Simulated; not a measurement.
We consider B20 (FeSi-type) MnGe, described by PBEsol-D3(BJ) (PAW).

Settings: plane-wave cutoff 520 eV, 12×12×12 k mesh, Fermi–Dirac smearing 0.05 eV, spin-polarised start, scalar-relativistic PAW data made under PBE.

The cell is scaled about its equilibrium volume:

```json
[
 {"V (Å³/atom)": "11.644", "P (GPa)": "8.99", "moment (μB per cell of 8 atoms)": "3.92"},
 {"V (Å³/atom)": "11.886", "P (GPa)": "4.20", "moment (μB per cell of 8 atoms)": "4.02"},
 {"V (Å³/atom)": "12.129", "P (GPa)": "-0.01", "moment (μB per cell of 8 atoms)": "4.16"},
 {"V (Å³/atom)": "12.371", "P (GPa)": "-1.40", "moment (μB per cell of 8 atoms)": "5.90"},
 {"V (Å³/atom)": "12.614", "P (GPa)": "-2.94", "moment (μB per cell of 8 atoms)": "7.03"}
]
```

Note: the magnetic order was assumed to be ferromagnetic (all Mn moments parallel), not searched for or taken from measurement; the relaxation could not lower the start's symmetry, so the cell can be a saddle point above a distorted one.

The program is a quantum-chemistry and plane-wave code.
